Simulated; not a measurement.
**Response to strain in HfS2**

Consider HfS2 in the CdI2 type structure (space group P-3m1, No. 164; a = 3.547 Å, c = 5.577 Å; layered, stacked along the Cartesian z axis).

Strains are applied to the cell and any free atomic positions relax.

The values are results of PBEsol-D3(BJ) (PAW; 420 eV plane waves; scalar-relativistic without spin-orbit coupling), not measurements.

Notes on the quantities. energy relative to the base: free energy F. The fundamental gap is indirect (Γ to L, 0.45 eV in the base) and shrinks under compression; a dash marks cells where it has closed, so that no direct gap is listed, though the bands needn't touch at any one k-point.

| change | volume per atom | smallest direct gap | energy relative to the base |
|---|---|---|---|
| base | 20.26 Å³ | 1.50 eV | 0 meV/atom |
| isotropic strain −3.00 % | 18.49 Å³ | – | +30 meV/atom |
| isotropic strain −2.50 % | 18.78 Å³ | – | +20 meV/atom |
| isotropic strain −2.00 % | 19.07 Å³ | 1.21 eV | +13 meV/atom |
| isotropic strain −1.00 % | 19.66 Å³ | 1.36 eV | +3.1 meV/atom |
| isotropic strain −0.50 % | 19.96 Å³ | 1.43 eV | +0.8 meV/atom |
| isotropic strain +0.50 % | 20.57 Å³ | 1.57 eV | +0.7 meV/atom |
| isotropic strain +1.50 % | 21.19 Å³ | (withheld) | (withheld) |
| isotropic strain +2.00 % | 21.50 Å³ | 1.67 eV | +11 meV/atom |
| isotropic strain +2.50 % | 21.82 Å³ | 1.69 eV | +17 meV/atom |

**Question.** Complete the table.

**Answer.** 
- isotropic strain +1.50 %, smallest direct gap: 1.66 eV
- isotropic strain +1.50 %, energy relative to the base: +6.4 meV/atom

The mesh was chosen for an insulator and is coarse for the gapless case. With Hf present, leaving out spin-orbit coupling can change the band edges. Whether these cells are dynamically stable was not tested. The final runs are not spin-polarised.
